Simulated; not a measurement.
Start of a relaxation of (Ga,In)P alloy cell GaInP2 (zinc blende start), prepared with a machine-learned potential:

```xyz
32
Lattice="-5.6934 5.6934 5.6949 5.6934 -5.6934 5.6949 5.6940 5.6940 -5.6949" Properties=species:S:1:pos:R:3 pbc="T T T"
Ga     5.7172     2.8238    -2.9124
In     5.6828    -0.0106    -0.0870
In     5.7080    -2.8949     2.8545
In     2.9080     5.6330    -2.7977
Ga    -0.0039    -0.0554     0.0174
Ga     2.8509     2.9024     0.0174
In     2.7986     0.0145     2.8545
In     5.6329     2.9080     2.8971
In     2.8576    -2.8358     5.6079
Ga     0.0574     5.7508     0.0604
In     0.0484     2.8324     2.8545
Ga     2.8238     5.7172     2.7824
Ga    -0.0555    -0.0039     5.7123
Ga     2.9024     2.8509     5.7123
In    -2.8610     5.7419     2.8545
Ga    -2.9038     2.7896     5.7553
P      1.2305    -1.4236     4.2517
P      7.1172     1.4238     1.4545
P      1.3940     4.2761    -1.2698
P     -1.4291     1.4530     4.4250
P      1.4235     1.4235     1.2467
P      4.1842     4.3568     1.3605
P      4.2761     1.3940     4.4250
P     -4.2404     4.2643     4.4250
P     -1.3517     4.3418     1.3595
P      1.4238     7.1172     1.4495
P      1.6165     4.2706     4.2517
P      4.2698    -4.4629     4.2517
P      1.4235     1.4235     6.9416
P      4.3568     4.1842    -4.3343
P      4.2706     1.6165    -1.4431
P      4.1986    -1.4948     1.3595
```

Calculation: PBE (plane waves to 420 eV, PAW). Spin–orbit coupling is left out. Its k-point mesh 3×3×3, Fermi–Dirac width 0.01 eV.

Held fixed: nothing of the cell; free forces relaxed under 0.03 eV/Å.

Q: What does it relax into, and how much energy is released?

A: The energy falls by 0.114 eV, and the end has space group Fmm2, which the start had and the run cannot lower.

```xyz
32
Lattice="-5.7276 5.7276 5.7364 5.7276 -5.7276 5.7364 5.7289 5.7289 -5.7364" Properties=species:S:1:pos:R:3 pbc="T T T"
Ga     5.7197     2.8737    -2.9023
In     5.7246    -0.0030    -0.0608
In     5.7325    -2.9115     2.8698
In     2.9086     5.6848    -2.8256
Ga     0.0131    -0.0633    -0.0068
Ga     2.8514     2.9278    -0.0068
In     2.8161     0.0049     2.8698
In     5.6848     2.9086     2.9108
In     2.8674    -2.8601     5.6755
Ga     0.0456     5.7731     0.0650
In     0.0484     2.8596     2.8698
Ga     2.8737     5.7197     2.8340
Ga    -0.0633     0.0131     5.7296
Ga     2.9278     2.8514     5.7296
In    -2.8680     5.7759     2.8698
Ga    -2.9087     2.8189     5.8013
P      1.2429    -1.4192     4.2865
P      7.1605     1.4329     1.4652
P      1.3959     4.3103    -1.2991
P     -1.4458     1.4686     4.4373
P      1.4322     1.4322     1.2622
P      4.2208     4.3726     1.3737
P      4.3103     1.3959     4.4373
P     -4.2590     4.2818     4.4373
P     -1.3573     4.3703     1.3779
P      1.4329     7.1605     1.4980
P      1.6216     4.2836     4.2865
P      4.3084    -4.4847     4.2865
P      1.4322     1.4322     6.9986
P      4.3726     4.2208    -4.3627
P      4.2836     1.6216    -1.4498
P      4.2217    -1.5058     1.3779
```
